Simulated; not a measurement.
**SiF4 (I-43m, No. 217, 5 atoms in the cell)**

All values below come from PBE-D3(BJ) (PAW).

Numerical settings: plane-wave cutoff 520 eV, 10×10×10 k mesh, Fermi–Dirac smearing 0.01 eV, scalar-relativistic PAW data made under PBE.

Cell (relaxed at this level):

Space group I-43m (No. 217); a = 5.526 Å, b = 5.526 Å, c = 5.526 Å, α = 90.00°, β = 90.00°, γ = 90.00°

```csv
atom,site,symmetry,x,y,z
Si,2a,-43m,0.0000,0.0000,0.0000
F,8c,.3m,0.3353,0.3353,0.3353
```
(The calculation used a cell of 5 atoms; values per cell refer to that cell.)

```yaml
bulk_modulus: 5.83 GPa
band_gap: 7.80 eV (indirect)
smallest_direct_gap_on_the_k_points_sampled: 8.30 eV
```

Note: the relaxation could not lower the start's symmetry, so the cell can be a saddle point above a distorted one.

Computed values are for the static lattice.

It cost about 5 core-minutes (a rough figure) of CPU time.
